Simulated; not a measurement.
Base system: Si (space group Ia-3, No. 206; a = 6.659 Å).

The values are results of DFT with PBE, PAW potentials and a 420 eV plane-wave cutoff, no spin-orbit coupling, not measurements.

For the base:

- Pressure = 0.0 GPa

Modification: the cell is scaled by 1.0263 in all directions, atoms relaxed at fixed cell.

Q: Predict the new largest internal atomic displacement.

A: The largest internal atomic displacement amounts to 0.023 Å.

Q: Estimate the effect on the pressure.

A: The pressure goes from zero to -5.5 GPa.

The cells carry an imposed strain or load. No phonon test of stability was made. This is not the structure that Si has at room temperature and ambient pressure.
